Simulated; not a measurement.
The parent structure is CsPbBr$_{3}$ in the cubic perovskite structure (space group Pm-3m, No. 221; a = 5.872 Å). Axes: x, y, z lie along the cube axes.

Perturbation: biaxial strain −2.29 %, plane normal [001], relaxed out of plane (Cartesian); in-plane vectors clamped, the third vector and the atoms free.

Levels (PAW): PBEsol (420 eV, no spin-orbit coupling); PBEsol+SOC (420 eV, with spin-orbit coupling).

The geometry is relaxed with PBEsol.

| Property | Value |
|---|---|
| PBEsol band gap | 1.10 eV |
| PBEsol pressure | 1.0 GPa |

**Question.** How does going to PBEsol+SOC change the band gap and pressure?

**Answer.** The band gap changes from 1.10 eV to zero; the pressure is nearly the same (1.0 GPa against 0.9 GPa).

Single points use the geometry relaxed with PBEsol. Differences between runs with and without spin-orbit coupling are approximate. Spin-orbit coupling, missing from the scalar runs, can matter with Pb. Stability against distortions was not tested. Many cubic perovskites are stable only at high temperature; tilts and polar distortions were not tested. Gaps under 0.05 eV, about the width of the smearing, are given as zero. This is not the structure that CsPbBr3 has at room temperature and ambient pressure. The zero or small gap of CsPbBr3 under biaxial strain −2.29 %, plane normal [001], relaxed out of plane can change with the level of theory.
